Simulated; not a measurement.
# Heterobilayers with ZrSe2

Plane-wave PAW runs of the program at PBE+D3(BJ), 420 eV, without spin–orbit coupling; bilayers in 1×1 cells each in the registry named, which need not be the lowest; interaction energies of the frozen layers; gaps on sampled points. Unlike sheets are strained to one cell, and sheets marked ML, silicene, germanene, stanene, blue-P, arsenene, antimonene, bismuthene, InS, InTe and GaTe are predicted or substrate-bound forms, here free.

```csv
bilayer,spacing (Å),interaction (meV/Å²),PBE gap (eV),HSE06 gap (eV)
"ZrSe2 on GaSe, parallel, shifted by (1/3,2/3); ZrSe2 octahedral (1T); facing atoms over hollows or bridges",2.97,-23.1,0.44,1.09
"SnSe2 on ZrSe2, antiparallel, shifted by (1/3,2/3); ZrSe2 octahedral (1T); SnSe2 octahedral (1T); facing atoms over hollows or bridges",___,___,0.36,1.02
"SnS2 on ZrSe2, parallel; ZrSe2 octahedral (1T); SnS2 octahedral (1T); facing atoms over hollows or bridges",___,___,___,0.92
"ZrSe2 on InS, parallel, shifted by (1/3,2/3); ZrSe2 octahedral (1T); facing atoms over hollows or bridges",2.87,-21.1,0.74,1.44
"ZrS2 on ZrSe2, parallel; ZrSe2 octahedral (1T); ZrS2 octahedral (1T); facing atoms over hollows or bridges",2.86,-24.3,0.36,1.03
```

Task: Some entries are withheld; supply them.

Result: 
- SnSe2 on ZrSe2, antiparallel, shifted by (1/3,2/3); ZrSe2 octahedral (1T); SnSe2 octahedral (1T); facing atoms over hollows or bridges, spacing (Å): 2.91
- SnSe2 on ZrSe2, antiparallel, shifted by (1/3,2/3); ZrSe2 octahedral (1T); SnSe2 octahedral (1T); facing atoms over hollows or bridges, interaction (meV/Å²): -24.2
- SnS2 on ZrSe2, parallel; ZrSe2 octahedral (1T); SnS2 octahedral (1T); facing atoms over hollows or bridges, spacing (Å): 2.81
- SnS2 on ZrSe2, parallel; ZrSe2 octahedral (1T); SnS2 octahedral (1T); facing atoms over hollows or bridges, interaction (meV/Å²): -22.9
- SnS2 on ZrSe2, parallel; ZrSe2 octahedral (1T); SnS2 octahedral (1T); facing atoms over hollows or bridges, PBE gap (eV): 0.27
